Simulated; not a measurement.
An input (plane-wave PAW DFT at the PBE level (420 eV), no spin-orbit coupling, earlier PAW set):

Input:
```yaml
crystal:
  lattice:
    - [4.7181988009, 0, 0]
    - [0, 4.7181988009, 0]
    - [0, 0, 4.7181988009]
  atoms:
    - { symbol: Si, position: [0.1581785721, 0.3418214279, 0.6581785721] }
    - { symbol: Si, position: [0.3418214279, 0.6581785721, 0.1581785721] }
    - { symbol: Si, position: [0.6581785721, 0.1581785721, 0.3418214279] }
    - { symbol: Si, position: [0.8418214279, 0.8418214279, 0.8418214279] }
    - { symbol: Rh, position: [0.8476280938, 0.6523719062, 0.3476280938] }
    - { symbol: Rh, position: [0.6523719062, 0.3476280938, 0.8476280938] }
    - { symbol: Rh, position: [0.3476280938, 0.8476280938, 0.6523719062] }
    - { symbol: Rh, position: [0.1523719062, 0.1523719062, 0.1523719062] }
basis: { ecutwfc: 420, ecutrho_ratio: 4, xc_grid: 2, fft_grid_basis: typed }
kpoints: { mp_grid: { grid: [10, 10, 10] } }
hamiltonian:
  xc: pbe
  dispersion: none
  pseudopotentials: { paw: { folder: ./paw }, kind: paw }
scf: { occupations: { method: fermi_dirac, width: 0.05 }, convergence: { dr2_threshold: 0.0000000008 } }
output: { forces: true, stress: true }
checkpoint: { write: state.ck, write_every: 1000 }
```

### Question
Which symmetry and how many k-points will the program report, and about how many plane waves at Γ?

### Answer
Space group P213 (ITA 198) with 12 operations, k-points 76 of 1000, and 2103 plane waves at Γ.

Stability against distortions was not tested. All final runs are without spin polarisation. The cell is RhSi (space group P2_13, No. 198; a cell from a computed database, its experimental status unchecked).
